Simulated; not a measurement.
Adsorption energy and surface dipole of H on monolayer 1H MoS2, one in a 3x3 cell, started at the site 'top S', worked from the runs' numbers; total energies count from the potentials' own zero.

Host crystal: monolayer 1H MoS2, with a band gap (PBE, scalar-relativistic without spin-orbit coupling).

Method: r2SCAN, at the PBE geometry (plane waves to 500 eV, PAW).

Set-up: 28 atoms; mesh 2x2x1; 0.01 eV smearing; dipole correction on; single point; on the structure that PBE left under its start's symmetry; spin-polarised, ending with about 1.0 μB a cell, a value that depends on the mesh; orders that need a larger cell were not tried, no spin-orbit, no U, no dispersion correction. The slab shows no gap over 0.04 eV on its mesh. The program's check for a lower electronic state was not made. It is one chosen start, not shown to be the lowest state of the adsorbate.

```csv
quantity,value
slab with the adsorbate,-61053.077 eV
"clean slab, same cell and mesh",-61039.056 eV
"reference, ½ H2(g)",-15.945 eV
area of the cell,79.05 Å²
change of the step from the bottom to the top vacuum level,-0.486 eV
```

Q: What is the adsorption energy against this reference?

A: E(slab + adsorbate) − E(slab) − E(reference) = 1.92 eV, so in this state the adsorbate is less stable than in the reference, at a coverage of 1.27 a nm².

Q: What dipole does adsorption add to the slab along the outward normal (Helmholtz relation, ε₀ = 0.005526 e/(V·Å))?

A: p = −ε₀·A·ΔV = 0.212 e·Å = 1.02 D; its positive end points to the vacuum, which lowers the vacuum level.
